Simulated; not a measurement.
ZnS under load (space group P6_3mc): band-edge transport data

Input:

```yaml
crystal:
  lattice:
    - [3.72219, 0.00000, 0.00000]
    - [-1.86109, 3.22351, 0.00000]
    - [0.00000, 0.00000, 6.12088]
  atoms:
    - { symbol: Zn, position: [0.33333, 0.66667, 0.00074] }
    - { symbol: Zn, position: [0.66667, 0.33333, 0.50074] }
    - { symbol: S, position: [0.33333, 0.66667, 0.37426] }
    - { symbol: S, position: [0.66667, 0.33333, 0.87426] }
```

The numbers are results of PBE with spin-orbit coupling, rigid bands (plane waves, PAW), not measurements. Condition of this run: hydrostatic pressure of 4 GPa (compression positive) (the target of the relaxation). Geometry: cell and atoms relaxed with PBEsol, then loaded as said.

```
Item                                                                     Value
--------------------------------------------  --------------------------------
band gap                                                               2.48 eV
electron conductivity mass (300 K, dilute)    0.21 (x), 0.21 (y), 0.179 (z) mₑ
hole conductivity mass (300 K, dilute)         0.98 (x), 0.98 (y), 1.48 (z) mₑ
effective density of states N_c (300 K)                            2.2e18 cm⁻³
effective density of states N_v (300 K)                            3.2e19 cm⁻³
density-of-states mass, electrons                                     0.197 mₑ
density-of-states mass, holes                                          1.18 mₑ
Seebeck coefficient, n-type 1e19 cm⁻³, 300 K                         -114 μV/K
Seebeck coefficient, p-type 1e19 cm⁻³, 300 K                          354 μV/K
```

Rigid bands; masses and Seebeck coefficients take one relaxation time τ for all states and one kind of carrier; polarons and phonon drag are left out. Geometry: cell and atoms relaxed with PBEsol.

ZnS under load (space group P6_3mc) is not the form stable at room temperature and pressure; it is a metastable, high-pressure, high- or low-temperature or hypothetical form.
